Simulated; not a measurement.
Start from BN (space group P6_3/mmc, No. 194; a = 2.512 Å, c = 8.496 Å; layered, stacked along the Cartesian z axis).

The values are results of an electronic-structure code, PBE, PAW, cutoff 420 eV, scalar-relativistic without spin-orbit coupling, not measurements.

One change was made to it. Results:

The c/a ratio decreases by 0.8505, from 3.382 to 2.531; the smallest direct gap decreases by 0.11 eV to 4.55 eV; the lattice parameter a decreases by 0.011 Å, from 2.512 Å to 2.501 Å; the gap character goes from indirect, H → Γ to indirect, k = (0.267, 1/3, 0) in the run's primitive reciprocal basis → M.

Which change produced these results?
A. pressure 0.3 GPa
B. pressure 10 GPa
C. pressure 5 GPa
D. pressure 0.7 GPa

C, pressure 5 GPa. For comparison, the gap character in the other runs: pressure 10 GPa gives indirect, K–Γ (17 % along) → M; pressure 0.7 GPa gives indirect, K–Γ (5 % along) → M; pressure 0.3 GPa gives indirect, H → M.

From pressure 5 GPa on, the axis ratios lie over 15 % from the base's, so the cell there is far from its starting form. Load acts through the strain it causes; cell and atoms are relaxed under it. No phonon test of stability was made. No other phases were tried under pressure. The base started in Pnma and relaxed to P6_3/mmc at this level. No dispersion term is included, though the crystal is made of layers, chains or molecules, so its spacings can come out too wide.
